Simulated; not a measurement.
Start of a relaxation of zinc blende InSb, (110) cell, strained to InSb -2.0% (held in plane at the lattice of InSb strained by -2 %) (the substrate's cell is 0.3 % off cubic on its mesh, so the two in-plane strains differ):

```xyz
4
Lattice="4.6025 0.0000 0.0000 0.0000 6.4923 0.0000 0.0000 0.0000 4.7622" Properties=species:S:1:pos:R:3 pbc="T T T"
In     0.0000     0.0000     0.0000
Sb     2.3013     1.6231     0.0000
In     2.3013     3.2461     2.3811
Sb     0.0000     4.8692     2.3811
```

The numbers are results of PBE (plane waves to 420 eV, PAW), not measurements. Scalar-relativistic, without spin–orbit coupling. Its k-point mesh 7×5×7, Fermi–Dirac width 0.01 eV.

Held fixed: cell quantities a, b, angles; free forces relaxed under 0.01 eV/Å.

**Question.** What does it relax into, and how much energy is released?

**Answer.** The energy falls by 0.009 eV, and the end has space group Imm2, which the start had and the run cannot lower.

```xyz
4
Lattice="4.6025 0.0000 0.0000 0.0000 6.4923 0.0000 0.0000 0.0000 4.7638" Properties=species:S:1:pos:R:3 pbc="T T T"
In     0.0000    -0.0195     0.0000
Sb     2.3013     1.6426     0.0000
In     2.3013     3.2266     2.3819
Sb     0.0000     4.8887     2.3819
```
